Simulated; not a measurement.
GeI2 in the CdI2 type structure (space group P-3m1, No. 164; a model cell)

```xyz
3
Lattice="4.2143 0.0000 0.0000 -2.1071 3.6497 0.0000 0.0000 0.0000 6.8444" Properties=species:S:1:pos:R:3 pbc="T T T"
Ge     0.0000     0.0000     0.0000
I      0.0000     2.4331     1.7540
I      2.1071     1.2166     5.0904
```

Level of theory: DFT with PBE-D3(BJ), PAW potentials and a 420 eV plane-wave cutoff, scalar-relativistic without spin-orbit coupling. Settings: 9×9×5 k-points, 0.05 eV Fermi–Dirac smearing.

```yaml
volume_per_atom: 35.09 Å³
density: 5.15 g/cm³
band_gap: "1.91 eV (uncertain: the edges found on the path are not clean extrema)"
total_energy: -6440.902 eV/atom (σ→0; compares only within this code and set-up)
```

With I present, leaving out spin-orbit coupling can change the band edges. Whether these cells are dynamically stable was not tested.
